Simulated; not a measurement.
Reference: AlP (F-43m), PBE with spin-orbit coupling, rigid bands (plane waves, PAW); axes and stresses refer to this cell.

```yaml
crystal:
  lattice:
    - [0.00000, 2.73522, 2.73522]
    - [2.73522, 0.00000, 2.73522]
    - [2.73522, 2.73522, 0.00000]
  atoms:
    - { symbol: Al, position: [0.00000, 0.00000, 0.00000] }
    - { symbol: P, position: [0.25000, 0.25000, 0.25000] }
```

The band gap is 1.57 eV and the electron conductivity mass comes out as 0.34 mₑ. The hole conductivity mass is 0.70 mₑ.

```json
[
 {"Change": "biaxial stress in (001) of 2.8 GPa (compression positive)", "band gap": "1.39 eV", "electron conductivity mass": "0.35 mₑ", "hole conductivity mass": "0.54 mₑ"},
 {"Change": "hydrostatic pressure of -2.8 GPa (compression positive)", "band gap": "1.64 eV", "electron conductivity mass": "?", "hole conductivity mass": "0.71 mₑ"},
 {"Change": "hydrostatic pressure of -4.2 GPa (compression positive)", "band gap": "1.68 eV", "electron conductivity mass": "0.36 mₑ", "hole conductivity mass": "0.72 mₑ"},
 {"Change": "uniaxial stress along [001] of 1.4 GPa (compression positive)", "band gap": "?", "electron conductivity mass": "0.35 mₑ", "hole conductivity mass": "0.63 mₑ"},
 {"Change": "uniaxial stress along [001] of 4.2 GPa (compression positive)", "band gap": "1.05 eV", "electron conductivity mass": "0.38 mₑ", "hole conductivity mass": "0.48 mₑ"},
 {"Change": "uniaxial stress along [001] of 7 GPa (compression positive)", "band gap": "0.53 eV", "electron conductivity mass": "?", "hole conductivity mass": "?"}
]
```

Q: Complete the blanks.

A: 
- hydrostatic pressure of -2.8 GPa (compression positive), electron conductivity mass: 0.35 mₑ
- uniaxial stress along [001] of 1.4 GPa (compression positive), band gap: 1.43 eV
- uniaxial stress along [001] of 7 GPa (compression positive), electron conductivity mass: 0.45 mₑ
- uniaxial stress along [001] of 7 GPa (compression positive), hole conductivity mass: 0.42 mₑ

Masses are for dilute carriers at 300 K, harmonic means over directions unless an axis is named. Stresses and pressures are the targets of the relaxation.  The structure type is held under load, also where the real crystal would transform.
